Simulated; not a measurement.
Functionals compared on NH3 on the 1x1 (101) surface of anatase TiO2 (cut with top plane O), one in a 2x1 cell, started at the site 'over Ti at depth 0.9 Å', in the program (plane waves, PAW). The structure was relaxed with PBE; the other rows are single points on it, each with its references at the same level. Cutoff 420 eV (500 eV for r2SCAN). HSE06 used the coarser mesh 2x3x1.

Host crystal: anatase TiO2, with a band gap (PBE, scalar-relativistic without spin-orbit coupling).

Model: 40-atom slab, 9.4 Å thick at the start under the adsorbate (thin: gaps and levels are the slab's own), 3x4x1 mesh, Fermi-Dirac 0.01 eV, dipole correction, 14 atoms held, the rest relaxed; no symmetry held; no spin, no spin-orbit, no U, no dispersion correction. At the end it is bonded to Ti. In PBE it is, or lies within 0.03 eV of, the lowest of the starts that converged. These notes are the PBE run's. Adsorption energies are against NH3(g). A negative adsorption energy means that the adsorbate is more stable on the surface than in its reference.

A dash marks a value that is undefined for that row or was read on another mesh.

| functional | adsorption energy (eV) | gap of the slab on its k-mesh (eV) | highest filled level below the top vacuum level (eV) | rough cost of the single point |
|---|---|---|---|---|
| PBE | -0.79 | 2.51 | 5.52 | – |
| RPBE | -0.54 | 2.55 | 5.41 | around 100 core-seconds (rough) |
| r2SCAN | -1.01 | 2.88 | 5.82 | roughly 4 core-minutes |
| HSE06 | -0.88 | – | – | around 40 core-minutes (rough) |

The program is a quantum-chemistry and plane-wave code.
